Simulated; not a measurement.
Given:

End structure of a 2x2 cell of the 1x1 (110) surface of bcc Nb, relaxed from a rattled start:

```
CELL_PARAMETERS angstrom
      5.73464     0.00000     0.00000
     -1.91155     5.40667     0.00000
      0.00000     0.00000    26.50000
ATOMIC_POSITIONS crystal
  Nb 0.25000 0.25000 0.37163
  Nb 0.25000 0.75000 0.37163
  Nb 0.75000 0.25000 0.37163
  Nb 0.75000 0.75000 0.37163
  Nb 0.00000 0.00000 0.45524
  Nb 0.00000 0.50000 0.45524
  Nb 0.50000 0.00000 0.45524
  Nb 0.50000 0.50000 0.45524
  Nb 0.24936 0.24845 0.54480
  Nb 0.24936 0.74837 0.54473
  Nb 0.74935 0.24830 0.54477
  Nb 0.74930 0.74847 0.54477
  Nb 0.99814 0.99748 0.62838
  Nb 0.99845 0.49712 0.62834
  Nb 0.49831 0.99727 0.62840
  Nb 0.49830 0.49775 0.62841
```

Set-up: 16 atoms, 6.8 Å thick at the start (thin: gaps and levels are the slab's own); mesh 5x5x1; 0.1 eV smearing; dipole correction on; 8 atoms held, the rest relaxed; no symmetry held; no spin, no spin-orbit, no U.

Question: What work function of the top face does PBE run with an electronic-structure code give?

Answer: 4.47 eV
